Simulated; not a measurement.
ZnTe (F-43m), PBE with spin-orbit coupling, rigid bands: Condition of this run: functional PBE, cell relaxed with it. band gap 0.80 eV, N_c = 5.34e17 cm⁻³ and N_v = 1.67e19 cm⁻³ at 300 K, conductivity masses of 0.0798 mₑ (electrons) and 0.512 mₑ (holes). Take k_BT = 0.02585 eV.

Task: What built-in voltage has an abrupt junction with N_A = 1e16 and N_D = 1e17 cm⁻³, all dopants ionised?

Result: V_bi = E_g/e − (k_BT/e) ln(N_c N_v/(N_A N_D)) = 0.80 − 0.02585 × 9.10 = 0.56 V. It follows the computed gap one for one.

Task: What thermal injection velocity √(2k_BT/πm) limits a ballistic channel?

Result: 1.90e7 cm/s for electrons and 7.52e6 cm/s for holes, a ratio of √(m_h/m_e) = 2.53, for dilute carriers.

Task: Find the intrinsic carrier density and the intrinsic Fermi level.

Result: n_i = √(N_c N_v) exp(−E_g/2k_BT) = 2.99e18 × exp(−15.47) = 5.7e11 cm⁻³. The level lies (k_BT/2) ln(N_v/N_c) = 45 meV from mid-gap (positive towards the conduction band). Each 0.1 eV added to the gap lowers n_i by a factor of 6.9.

Rigid, parabolic bands with the computed gap; masses take one relaxation time for all states.
